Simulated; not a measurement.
# Defect calculation: H interstitial started on N in zinc-blende BN

Level of theory: PBE, PAW (plane waves to 420 eV). The supercell holds 64 host sites (2×2×2 repeats of the unit cell), with a 2×2×2 shifted k-point sampling for the final energies. Site at the start: bound to N, open side. Energies of charged states are corrected for periodic images (point charge plus alignment at distant sites). Dielectric constants: PBE linear response of the host. Host gap at this level: 4.46 eV. Finite-size and sampling errors can reach tenths of an eV here. PBE underestimates the host's gap, which shifts levels and can delocalise carriers. Spin–orbit coupling is left out. Each state is the lowest found from its start.

Formation energies E_f are given with the Fermi level at the valence-band maximum. Chemical conditions: N-rich (Δμ(H) = -0.34 eV, bounded by NH3 molecule; only phases computed here count, gases as isolated molecules at 0 K). Reference phases: H: H2 molecule in a box.

The name describes the start; the neighbours show where the added atom ended.

| charge | moment (μB) | largest move off a lattice site (Å) | neighbours of the added atom at the end (Å) | image correction with alignment (eV) | E_f, N-rich (eV) |
|---|---|---|---|---|---|
| +1 | not spin-polarised | 0.42 | N 1.01, B 1.40, N 1.75, B 1.88, B 1.88 | 0.40 | 2.36 |
| 0 | 1.0 | 0.50 | N 1.05, B 1.31 | 0.00 | 5.41 |
| −1 | not spin-polarised | 0.45 | B 1.10, N 1.35 | 0.32 | 9.77 |

Not the lowest form: the same atoms on another site or from another start ended lower, by 0.26 eV at charge −1. The levels below are those of this configuration alone.

Transition levels above the valence-band maximum: ε(+1/0) = 3.05 eV; ε(0/−1) = 4.36 eV.

Flagged in the runs: a doubtful potential alignment, a strain field that reaches the edge of the cell.
